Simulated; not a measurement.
A structure of Pb(Se,Te) alloy cell Pb4SeTe3 (rock salt start) off equilibrium:

```yaml
crystal:
  lattice:
    - [-6.48370, 6.48370, 6.48543]
    - [6.48370, -6.48370, 6.48543]
    - [6.48388, 6.48388, -6.48543]
  atoms:
    - { symbol: Pb, position: [0.98892, 0.25063, 0.76174] }
    - { symbol: Pb, position: [0.00002, 0.51154, 0.51156] }
    - { symbol: Pb, position: [0.99996, 0.73793, 0.23788] }
    - { symbol: Pb, position: [0.25063, 0.98892, 0.76174] }
    - { symbol: Pb, position: [0.98889, 0.98889, 0.97777] }
    - { symbol: Pb, position: [0.25001, 0.25001, 0.50002] }
    - { symbol: Pb, position: [0.23792, 0.49995, 0.23788] }
    - { symbol: Pb, position: [0.51111, 0.77283, 0.76174] }
    - { symbol: Pb, position: [0.23921, 0.75002, 0.98922] }
    - { symbol: Pb, position: [0.51154, 0.00002, 0.51156] }
    - { symbol: Pb, position: [0.49995, 0.23792, 0.23788] }
    - { symbol: Pb, position: [0.77283, 0.51111, 0.76174] }
    - { symbol: Pb, position: [0.50002, 0.50002, 0.00005] }
    - { symbol: Pb, position: [0.76069, 0.76069, 0.52139] }
    - { symbol: Pb, position: [0.73793, 0.99996, 0.23788] }
    - { symbol: Pb, position: [0.75002, 0.23921, 0.98922] }
    - { symbol: Te, position: [0.49916, 0.75111, 0.25027] }
    - { symbol: Se, position: [0.49909, 0.99909, 0.99818] }
    - { symbol: Te, position: [0.50343, 0.24880, 0.75223] }
    - { symbol: Te, position: [0.75111, 0.49916, 0.25027] }
    - { symbol: Te, position: [0.50386, 0.50386, 0.50257] }
    - { symbol: Te, position: [0.75110, 0.75110, 0.99754] }
    - { symbol: Se, position: [0.75087, 0.00069, 0.75156] }
    - { symbol: Te, position: [0.99662, 0.24876, 0.24538] }
    - { symbol: Te, position: [0.75131, 0.25131, 0.50262] }
    - { symbol: Se, position: [0.99909, 0.49909, 0.99818] }
    - { symbol: Se, position: [0.00069, 0.75087, 0.75156] }
    - { symbol: Te, position: [0.24876, 0.99662, 0.24538] }
    - { symbol: Te, position: [0.99871, 0.99871, 0.50257] }
    - { symbol: Te, position: [0.24644, 0.24644, 0.99754] }
    - { symbol: Te, position: [0.24880, 0.50343, 0.75223] }
    - { symbol: Te, position: [0.25131, 0.75131, 0.50262] }
```

The numbers are results of PBE (plane waves to 420 eV, PAW), not measurements. Scalar-relativistic, without spin–orbit coupling. Its k-point mesh 3×3×3, Fermi–Dirac width 0.01 eV.

Question: What forces act on the atoms (eV/Å, in the order given), and what is the pressure?

Answer: 
```
atom      Fx      Fy      Fz
----  ------  ------  ------
Pb1   -0.279  -0.004   0.246
Pb2   -0.228  -0.009   0.000
Pb3    0.247   0.004  -0.007
Pb4   -0.004  -0.279   0.246
Pb5    0.259   0.259   0.000
Pb6   -0.001  -0.001   0.000
Pb7    0.004   0.247   0.007
Pb8   -0.279  -0.004  -0.246
Pb9   -0.002   0.263   0.000
Pb10  -0.009  -0.228   0.000
Pb11   0.247   0.004   0.007
Pb12  -0.004  -0.279  -0.246
Pb13   0.003   0.003   0.000
Pb14  -0.234  -0.234   0.000
Pb15   0.004   0.247  -0.007
Pb16   0.263  -0.002   0.000
Te17  -0.054   0.002   0.000
Se18   0.026   0.026   0.000
Te19   0.054  -0.144   0.000
Te20   0.002  -0.054   0.000
Te21  -0.022  -0.022  -0.114
Te22   0.061   0.061  -0.110
Se23   0.004  -0.027   0.000
Te24   0.018   0.147   0.000
Te25  -0.059  -0.059   0.000
Se26   0.026   0.026   0.000
Se27  -0.027   0.004   0.000
Te28   0.147   0.018   0.000
Te29  -0.022  -0.022   0.114
Te30   0.061   0.061   0.110
Te31  -0.144   0.054   0.000
Te32  -0.059  -0.059   0.000
```

Pressure: 0.11 GPa.
